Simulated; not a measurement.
A structure of ZrSe2 on InS (ZrSe2 octahedral (1T); the planes next to the gap being S below and Se above; InS a predicted or substrate-bound sheet, here free; layers strained to one cell) off equilibrium:

```
CELL_PARAMETERS angstrom
      3.87341     0.00000     0.00000
     -1.93670     3.35447     0.00000
      0.00000     0.00000    29.46000
ATOMIC_POSITIONS crystal
  S  0.66667 0.33333 0.30550
  In 0.33333 0.66667 0.34589
  In 0.33333 0.66667 0.44162
  S  0.66667 0.33333 0.48201
  Se 0.33333 0.66667 0.58724
  Zr 0.00000 0.00000 0.64087
  Se 0.66667 0.33333 0.69450
```

Level of theory: PBE (plane waves to 420 eV, PAW). Scalar-relativistic, without spin–orbit coupling. Its k-point mesh 9×9×1, Fermi–Dirac width 0.01 eV. A dipole correction is on.

**Question.** What forces act on the atoms (eV/Å, in the order given)?

**Answer.** 
| atom | Fx | Fy | Fz |
|---|---|---|---|
| S1 | 0.000 | 0.000 | -0.097 |
| In2 | 0.000 | 0.000 | 0.068 |
| In3 | 0.000 | 0.000 | -0.100 |
| S4 | 0.000 | 0.000 | 0.028 |
| Se5 | 0.000 | 0.000 | 0.361 |
| Zr6 | 0.000 | 0.000 | 0.025 |
| Se7 | 0.000 | 0.000 | -0.285 |
